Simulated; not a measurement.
Method: PBE (plane waves to 420 eV, PAW).

Planar average of the electrostatic potential across the slab, in eV from the highest filled level, for the (113) surface of silicon, 1 pair of surface atoms bonded, Cl on both atoms of one pair (paired Si at depth 0.0 Å) alone (bottom of the slab: built like the top, H on every dangling bond, free):

| z (Å) | V (eV) |
|---|---|
| 3.81 | 4.60 |
| 4.11 | 4.60 |
| 4.40 | 4.60 |
| 4.69 | 4.60 |
| 4.99 | 4.60 |
| 5.28 | 4.60 |
| 5.57 | 4.60 |
| 5.87 | 4.60 |
| 6.16 | 4.60 |
| 6.45 | 4.59 |
| 6.75 | 4.58 |
| 7.04 | 4.54 |
| 7.33 | 4.46 |
| 7.63 | 4.24 |
| 7.92 | 3.66 |
| 8.21 | 2.41 |
| 8.51 | 1.58 |
| 8.80 | 0.87 |
| 9.09 | -1.76 |
| 9.39 | -5.12 |
| 9.68 | -6.75 |
| 9.97 | -5.86 |
| 10.27 | -3.80 |
| 10.56 | -3.33 |
| 10.85 | -4.92 |
| 11.15 | -6.49 |
| 11.44 | -6.16 |
| 11.73 | -4.18 |
| 12.03 | -2.78 |
| 12.32 | -3.42 |
| 12.61 | -5.53 |
| 12.91 | -6.58 |
| 13.20 | -5.51 |
| 13.49 | -3.43 |
| 13.79 | -2.78 |
| 14.08 | -4.21 |
| 14.37 | -6.15 |
| 14.67 | -6.38 |
| 14.96 | -4.66 |
| 15.25 | -2.91 |
| 15.55 | -3.11 |
| 15.84 | -5.07 |
| 16.13 | -6.55 |
| 16.43 | -5.94 |
| 16.72 | -3.86 |
| 17.01 | -2.74 |
| 17.31 | -3.67 |
| 17.60 | -5.73 |
| 17.89 | -6.48 |
| 18.19 | -5.16 |
| 18.48 | -3.17 |
| 18.77 | -2.81 |
| 19.07 | -4.49 |
| 19.36 | -6.31 |
| 19.65 | -6.25 |
| 19.95 | -4.37 |
| 20.24 | -2.81 |
| 20.53 | -3.22 |
| 20.83 | -5.11 |
| 21.12 | -6.55 |
| 21.41 | -6.35 |
| 21.71 | -5.08 |
| 22.00 | -3.97 |
| 22.29 | -4.30 |
| 22.59 | -5.22 |
| 22.88 | -4.89 |
| 23.17 | -2.92 |
| 23.47 | 0.10 |
| 23.76 | 2.01 |
| 24.05 | 1.65 |
| 24.35 | 0.73 |
| 24.64 | 0.60 |
| 24.93 | 1.61 |
| 25.23 | 3.44 |
| 25.52 | 4.84 |
| 25.81 | 5.32 |
| 26.11 | 5.49 |
| 26.40 | 5.56 |
| 26.69 | 5.58 |
| 26.99 | 5.59 |
| 27.28 | 5.59 |
| 27.57 | 5.59 |
| 27.87 | 5.59 |
| 28.16 | 5.59 |
| 28.45 | 5.59 |
| 28.75 | 5.59 |
| 29.04 | 5.59 |

Model: 42-atom slab, 16.9 Å thick at the start with caps and adatoms, 4x5x1 mesh, Fermi-Dirac 0.025 eV, dipole correction, 4 atoms held, the rest relaxed; no symmetry held; no spin, no spin-orbit, no U. In PBE it lies 0.01 eV a 1x1 cell over the lowest computed structure of the same composition (1 pair of surface atoms bonded, Cl on both atoms of one pair (paired Si at depth 0.0 Å) alone, spin-polarised start).

Problem. The surface cell has an area of 49.62 Å². What dipole along the normal does the step between the two vacuum levels imply?

Solution. the top vacuum level lies 0.99 eV above the bottom one; p = −ε₀ A ΔV (ε₀ = 0.005526 e/(V·Å)) gives -0.27 e·Å a cell.
